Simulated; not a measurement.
## A computed series for ZrB2: response to strain

Base system: ZrB2 (space group P6/mmm, No. 191; relaxed with 0.1 eV smearing).

```
CELL_PARAMETERS angstrom
      3.17143     0.00000     0.00000
     -1.58572     2.74654     0.00000
      0.00000     0.00000     3.54182
ATOMIC_POSITIONS crystal
  Zr 0.00000 0.00000 0.00000
  B  0.66667 0.33333 0.50000
  B  0.33333 0.66667 0.50000
```

Cartesian axes are those of the cell as printed.

Strains are applied to the cell and any free atomic positions relax.

Computed with PBE (PAW, spin-orbit coupling left out).

Candidates:
(a) uniaxial strain ε_xx = −3.00 %
(b) uniaxial strain ε_xx = −1.50 %
(c) uniaxial strain ε_xx = +2.00 %
(d) uniaxial strain ε_xx = −2.00 %

Notes on the quantities. energy relative to the base: free energy F.

Problem. Order them by energy relative to the base, lowest first.

Solution. (b) uniaxial strain ε_xx = −1.50 % (+4.2 meV/atom), (c) uniaxial strain ε_xx = +2.00 % (+6.9 meV/atom), (d) uniaxial strain ε_xx = −2.00 % (+7.5 meV/atom), (a) uniaxial strain ε_xx = −3.00 % (+17 meV/atom)

Stability against distortions was not tested. All final runs are without spin polarisation.
